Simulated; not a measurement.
Thickness series in NaBr

The parent structure is NaBr in the rock salt structure (space group Fm-3m, No. 225; a = 6.036 Å). Axes: x, y, z lie along the cube axes.

Free-standing slabs (2 atom(s) a layer) normal to the z axis with 15 Å of vacuum; in-plane cell held at bulk.

Computed with PBE, without spin-orbit coupling.

Computed cases, in order: 1 layer; 2 layers; 3 layers; 4 layers; 5 layers; 6 layers; 7 layers.

Task: Between which two neighbouring cases does the gap turn between direct and indirect?

Result: Between 1 layer (4.11 eV, indirect, M → Γ) and 2 layers (4.29 eV, direct at Γ). The whole series: 1 layer: 4.11 eV, indirect, M → Γ; 2 layers: 4.29 eV, direct at Γ; 3 layers: 4.20 eV, direct at Γ; 4 layers: 4.18 eV, direct at Γ; 5 layers: 4.15 eV, direct at Γ; 6 layers: 4.14 eV, direct at Γ; 7 layers: 4.13 eV, direct at Γ.

Stability against distortions was not tested. k-point labels follow each cell's own Brillouin zone.
